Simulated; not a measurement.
Base system: SnO in the litharge type structure (space group P4/nmm, No. 129; a = 3.836 Å, c = 4.757 Å; layered, stacked along the Cartesian z axis). Axes: x, y, z lie along a, b, c of the conventional cell.

(Cell as relaxed with PBE-D3(BJ).)

Levels (PAW, earlier PAW set): PBE-D3(BJ) (420 eV, scalar-relativistic without spin-orbit coupling); r2SCAN+rVV10 (500 eV, no SOC).

Each level relaxes its own structure.

| base | PBE-D3(BJ) | r2SCAN+rVV10 |
|---|---|---|
| volume per atom | 17.50 Å³ | 17.13 Å³ |
| lattice parameter a | 3.836 Å | 3.793 Å |
| band gap | zero | zero |

One thing is altered: uniaxial stress, 2 GPa compression along x; all other stress components relax to zero.

| quantity | PBE-D3(BJ) | r2SCAN+rVV10 |
|---|---|---|
| shortest interatomic distance | 2.195 Å | [?] |
| energy relative to the base (free energy F) | +7.9 meV/atom | [?] |
| band gap | zero | [?] |

**Question.** Given the PBE-D3(BJ) results, estimate those of r2SCAN+rVV10.

**Answer.** 
- shortest interatomic distance, r2SCAN+rVV10: 2.173 Å
- energy relative to the base (free energy F), r2SCAN+rVV10: +7.3 meV/atom
- band gap, r2SCAN+rVV10: zero

PBE-D3(BJ)'s shortest interatomic distance lies 0.0214 Å above r2SCAN+rVV10's (1.0 %); PBE-D3(BJ)'s energy relative to the base lies 0.6 meV/atom above r2SCAN+rVV10's; the two agree on the band gap. Neither level is exact; r2SCAN+rVV10 is the comparison here, not a measurement.

Load acts through the strain it causes; cell and atoms are relaxed under it. Stability under load was not tested beyond the relaxation. All final runs are without spin polarisation. Gaps under 0.05 eV, about the width of the smearing, are given as zero. A zero or small gap of SnO can be the functional's error rather than a property of the material.
